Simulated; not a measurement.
## A Ta slab with (110) faces (9 atoms a cell, 9 planes), at the in-plane lattice given

Computed with PBE (plane waves to 420 eV, PAW).

Slab: 9 atoms; k 11x12x1, smearing 0.1 eV, dipole-corrected; all atoms relaxed; symmetry of the start imposed; no spin, no spin-orbit, no U.

End structure:

```yaml
crystal:
  lattice:
    - [3.31000, 0.00000, 0.00000]
    - [1.65500, 2.34052, 0.00000]
    - [0.00000, 0.00000, 36.00000]
  atoms:
    - { symbol: Ta, position: [0.00000, 0.00000, 0.22350] }
    - { symbol: Ta, position: [0.50000, 0.00000, 0.28612] }
    - { symbol: Ta, position: [0.00000, 0.00000, 0.35148] }
    - { symbol: Ta, position: [0.50000, 0.00000, 0.41687] }
    - { symbol: Ta, position: [0.00000, 0.00000, 0.48228] }
    - { symbol: Ta, position: [0.50000, 0.00000, 0.54769] }
    - { symbol: Ta, position: [0.00000, 0.00000, 0.61308] }
    - { symbol: Ta, position: [0.50000, 0.00000, 0.67844] }
    - { symbol: Ta, position: [0.00000, 0.00000, 0.74106] }
```

The work function of the top face comes out as 4.74 eV, the energy released by relaxation comes out as 0.040 eV and the cost comes out as roughly 6 core-minutes.
